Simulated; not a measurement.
A self-consistent single point of GaFe (P-6m2, 2 atoms in the cell) with the unnamed code.

Level of theory: PBEsol, PAW files made with PBE (plane waves; the unnamed code).

```
CELL_PARAMETERS angstrom
      2.73219     0.00000     0.00000
     -1.36610     2.36615     0.00000
      0.00000     0.00000     4.00740
ATOMIC_POSITIONS crystal
  Ga 0.00000 0.00000 0.50000
  Fe 0.66667 0.33333 0.00000
```
Moments meant for the start (each program seeds them in its own way; μB, in the order of the atoms Ga Fe): 0.0 4.0.

Reference input (self-consistent single point, DFT, LDA (PW92), plane waves, PAW files made with PBE): basis.ecutwfc = 30.9 Ry; kpoints.mp_grid.grid = 11 11 7; hamiltonian.xc = lda; hamiltonian.pseudopotentials = {kind: paw} (the program's default PAW files); magnetization.spin_polarized = true; scf.occupations.method = fermi_dirac; scf.occupations.width = 0.0073 Ry. This run's input differs from it in these lines:

Unnamed-code input:
```diff
@@ -14,3 +14,3 @@
 hamiltonian:
-  xc: lda
+  xc: pbesol
   pseudopotentials:
```

Output (repeated stretches shortened):

```
SCF iter   1: F=—  HF=-8192.249180 eV  |F-HF|=—  |Δ(HF+E_count)|=         —  Δρ=1.27e-1 (↑1.27e-1 ↓7.73e-2)  dr2=9.39e-1  dr2_m=2.35e0  M=2.277 μB ∫|m|=2.520 μB  β_m=0.30  ethr=3.10e-3  ⟨swp⟩=4.8  Hψ=10605  notcnv=0
Mixer restart at iter 1: flushing history
all-band conjugate gradients solve this SCF's bands
preconditioner: auto → none
   [... lines left out ...]
SCF iter  10: F=—  HF=-8192.248034 eV  |F-HF|=—  |Δ(HF+E_count)|=   7.26e-8  Δρ=7.19e-6 (↑2.58e-6 ↓7.19e-6)  dr2=1.97e-8  dr2_m=1.81e-9  M=1.985 μB ∫|m|=2.270 μB  β_m=0.87  ethr=3.95e-9  ⟨swp⟩=2.0  Hψ=3192  notcnv=0  defer=103
SCF iter  11: F=-8192.248034 eV  HF=-8192.248034 eV  |F-HF|=5.80e-10  |Δ(HF+E_count)|=  1.18e-10  Δρ=1.24e-6 (↑3.83e-7 ↓1.24e-6)  dr2=6.93e-10  dr2_m=8.27e-11  M=1.985 μB ∫|m|=2.270 μB  ethr=6.79e-11  ⟨swp⟩=6.1  Hψ=9782  notcnv=0
SCF 1 converged in 11 iterations: F = -8192.248034 eV  dr2 = 6.93e-10
Magnetization: 1.9852 μB (15.4926 up, 13.5074 down)
Absolute magnetization: 2.2677 μB (∫|ρ↑−ρ↓|, with the PAW one-centre terms)
Spin contamination: 0.0642 ħ² per cell (⟨S²⟩ above its minimum at these occupations)
Per-site moments (μB) at R_I (Å): [(-0.05971694020235362, 1.051923856485657), (2.1003489921355025, 1.051923856485657)]
Free energy (F): -8192.248034 eV
Internal energy: -8192.192634 eV  (E = F + TS)
E sigma→0 (E₀):  -8192.220334 eV
Entropy (-TS):   -0.055400 eV (-27.700 meV/atom)
Fermi energy:    15.494870 eV
--- Forces (eV/Å), atoms counted from 1 ---
  atom   1  Ga    -0.00000000    -0.00000000    -0.00000000
  atom   2  Fe     0.00000000     0.00000000     0.00000000
--- Stress (GPa, compression-positive) ---
       -4.371916      -0.000000       0.000000
       -0.000000      -4.371916       0.000000
        0.000000       0.000000      -5.247634
  P = ⅓ Tr σ = -4.6638 GPa (-46.638 kbar)
  The stress holds the Pulay correction. Without it, at fixed plane waves, as pw.x and ABINIT print it: P = -4.7676 GPa
```

The run converged in 11 iterations. Against the reference run the pressure goes from -10.93 to -4.66 GPa and the size of the net moment goes from 0.93 to 0.99 μB/atom.

The starting cell comes from a database of computed structures (which also holds hypothetical and non-ambient phases and stackings), without a prior relaxation at this level. Its lattice was rescaled by a random factor within 2.5 % of one. With one magnetic atom in the cell only a parallel order is possible. With a pressure of about -5 GPa the cell is away from its equilibrium volume at this level. The unnamed code's pressure includes its estimate of the finite-basis (Pulay) stress.
